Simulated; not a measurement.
**A computed series for SrZrO3: pressure series**

Consider SrZrO₃ (space group Imma, No. 74; a = 5.795 Å, b = 8.135 Å, c = 5.814 Å; a cell from a computed database, its experimental status unchecked).

Cell and atoms are relaxed at each pressure.

All numbers come from PBEsol (PAW, no SOC).

```csv
pressure (GPa),band gap (eV)
-2,3.56
-1,3.57
0,3.59
0.3,3.60
0.7,?
1.5,3.61
5,3.66
7.5,3.70
10,3.73
```

Fit E_g = E₀ + αP + βP² to the rows shown and predict the withheld row.

Least squares on the printed values gives E₀ = 3.59 eV, α = 15.1 meV/GPa, β = -0.098 meV/GPa² (largest residual 0.01 eV); this predicts 3.60 eV, and the run gives 3.60 eV, in agreement.

Load acts through the strain it causes; cell and atoms are relaxed under it. Whether these cells are dynamically stable was not tested. No other phases were tried under pressure.
